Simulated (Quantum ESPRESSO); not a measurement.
A self-consistent single point of Ti (P6_3/mmc, 4 atoms in the cell) with Quantum ESPRESSO

Method of the run: PBE, PseudoDojo standard norm-conserving (PBE) pseudopotentials (plane waves; Quantum ESPRESSO).

Input:

```fortran
&control
  calculation = 'scf',
  prefix = 'pwscf',
  outdir = './work',
  pseudo_dir = './',
  tprnfor = .true.,
  tstress = .true.,
/
&system
  ibrav = 0,
  nat = 4,
  ntyp = 1,
  ecutwfc = 85,
  occupations = 'smearing',
  smearing = 'gauss',
  degauss = 0.0147,
/
&electrons
  conv_thr = 1.0d-9,
/
ATOMIC_SPECIES
Ti    47.8670  Ti.upf
CELL_PARAMETERS bohr
   5.521754256     0.000000000     0.000000000
  -2.760877128     4.781979459     0.000000000
   0.000000000     0.000000000    17.766279058
ATOMIC_POSITIONS crystal
Ti    0.000000000    0.000000000    0.000000000
Ti    0.000000000    0.000000000    0.500000000
Ti    0.333333333    0.666666667    0.250000000
Ti    0.666666667    0.333333333    0.750000000
K_POINTS automatic
9 9 3  0 0 0
```

Log, with long lists cut:

```
     Message from routine setup:
     using ibrav=0 with symmetry is DISCOURAGED, use correct ibrav instead
     G-vector sticks info
     --------------------
     sticks:   dense  smooth     PW     G-vecs:    dense   smooth      PW
     Sum         721     721    211                49653    49653    7935

     bravais-lattice index     =            0
     lattice parameter (alat)  =       5.5218  a.u.
     unit-cell volume          =     469.1171 (a.u.)^3
     number of atoms/cell      =            4
     number of atomic types    =            1
     number of electrons       =        48.00
     number of Kohn-Sham states=           29
     kinetic-energy cutoff     =      85.0000  Ry
     charge density cutoff     =     340.0000  Ry
     scf convergence threshold =      1.0E-09
     mixing beta               =       0.7000
     number of iterations used =            8  plain     mixing
     Exchange-correlation= PBE
                           (   1   4   3   4   0   0   0)

     crystal axes: (cart. coord. in units of alat)
               a(1) = (   1.000000   0.000000   0.000000 )
               a(2) = (  -0.500000   0.866025   0.000000 )
               a(3) = (   0.000000   0.000000   3.217506 )

     reciprocal axes: (cart. coord. in units 2 pi/alat)
               b(1) = (  1.000000  0.577350 -0.000000 )
               b(2) = (  0.000000  1.154701  0.000000 )
               b(3) = (  0.000000 -0.000000  0.310800 )

     ./Ti.upf
     Pseudo is Norm-conserving + core correction, Zval = 12.0
     Using radial grid of 1586 points,  6 beta functions with:

     atomic species   valence    mass     pseudopotential
     Ti               12.00    47.86700     Ti( 1.00)

     24 Sym. Ops., with inversion, found (12 have fractional translation)

   Cartesian axes

     site n.     atom                  positions (alat units)
         1        Ti     tau(   1) = (   0.0000000   0.0000000   0.0000000  )
         2        Ti     tau(   2) = (   0.0000000   0.0000000   1.6087531  )
         3        Ti     tau(   3) = (  -0.0000000   0.5773503   0.8043766  )
         4        Ti     tau(   4) = (   0.5000000   0.2886751   2.4131297  )

     number of k points=    24  Gaussian smearing, width (Ry)=  0.0147
                       cart. coord. in units 2pi/alat
        k(    1) = (   0.0000000   0.0000000   0.0000000), wk =   0.0082305
        k(    2) = (   0.0000000   0.0000000   0.1035999), wk =   0.0164609
        k(    3) = (   0.0000000   0.1283001   0.0000000), wk =   0.0493827
   [... 21 lines left out ...]

     Dense  grid:    49653 G-vectors     FFT dimensions: (  36,  36, 108)

     Initial potential from superposition of free atoms

     starting charge      47.9937, renormalised to      48.0000

     Self-consistent Calculation

     iteration #  1     ecut=    85.00 Ry     beta= 0.70
     Davidson diagonalization with overlap
     ethr =  1.00E-02,  avg # of iterations =  3.0

     Threshold (ethr) on eigenvalues was too large:
     Diagonalizing with lowered threshold

     Davidson diagonalization with overlap
     ethr =  1.43E-04,  avg # of iterations =  7.0

     total energy              =    -474.77577447 Ry
     estimated scf accuracy    <       0.16337163 Ry

     iteration #  2     ecut=    85.00 Ry     beta= 0.70
     Davidson diagonalization with overlap
     ethr =  3.40E-04,  avg # of iterations =  3.2

     total energy              =    -474.79174063 Ry
     estimated scf accuracy    <       0.12531444 Ry

     iteration #  3     ecut=    85.00 Ry     beta= 0.70
     Davidson diagonalization with overlap
     ethr =  2.61E-04,  avg # of iterations =  6.5

     total energy              =    -474.74734381 Ry
     estimated scf accuracy    <       1.47842512 Ry

   [... 11 blocks of this kind left out ...]

     iteration # 15     ecut=    85.00 Ry     beta= 0.70
     Davidson diagonalization with overlap
     ethr =  3.35E-11,  avg # of iterations =  1.4

     total energy              =    -474.83488446 Ry
     estimated scf accuracy    <          3.1E-09 Ry

     iteration # 16     ecut=    85.00 Ry     beta= 0.70
     Davidson diagonalization with overlap
     ethr =  6.45E-12,  avg # of iterations =  5.9

     End of self-consistent calculation

          k = 0.0000 0.0000 0.0000 (  6155 PWs)   bands (ev):

   -43.4282 -43.3711 -43.3554 -43.2974 -20.0000 -19.6778 -19.6463 -19.3975
   -19.3975 -19.3674 -19.3674 -19.3264 -19.3264 -19.3107 -19.2959 -19.2959
     7.2077   9.0079   9.0392  10.7063  13.4044  13.4283  14.0103  14.0105
    14.0213  14.0832  14.0832  14.2233  14.3871

          k = 0.0000 0.0000 0.1036 (  6184 PWs)   bands (ev):

   -43.4197 -43.3965 -43.3297 -43.3061 -19.9555 -19.8331 -19.4876 -19.3919
   -19.3919 -19.3778 -19.3778 -19.3585 -19.3158 -19.3158 -19.3015 -19.3015
     7.4355   8.0825   9.9824  10.5605  13.3302  13.6984  13.7590  14.0764
    14.0766  14.0896  14.1476  14.1479  14.2952

   [... 22 blocks of this kind left out ...]

     the Fermi energy is    13.3143 ev

!    total energy              =    -474.83488446 Ry
     estimated scf accuracy    <          4.9E-10 Ry
     smearing contrib. (-TS)   =      -0.00960779 Ry
     internal energy E=F+TS    =    -474.82527667 Ry

     The total energy is F=E-TS. E is the sum of the following terms:
     one-electron contribution =    -162.01308327 Ry
     hartree contribution      =      96.84101409 Ry
     xc contribution           =     -69.79453535 Ry
     ewald contribution        =    -339.85867213 Ry

     convergence has been achieved in  16 iterations

     Forces acting on atoms (cartesian axes, Ry/au):

     atom    1 type  1   force =     0.00000000   -0.00000000    0.00000000
   [... zero for the other atoms too ...]

     Total force =     0.000000     Total SCF correction =     0.000000

          total   stress  (Ry/bohr**3)                   (kbar)     P=        8.04
   0.00007385  -0.00000000   0.00000000           10.86       -0.00        0.00
  -0.00000000   0.00007385   0.00000000           -0.00       10.86        0.00
   0.00000000   0.00000000   0.00001623            0.00        0.00        2.39

   JOB DONE.
```

The run converged in 16 iterations.

The starting cell was generated: these elements placed on a structure prototype, without a prior relaxation; it need not be a known phase or ordering of this composition. Its lattice was rescaled by a random factor within 2.5 % of one. Spin polarisation is off.

Cost on one core of a shared machine: roughly 3 min.
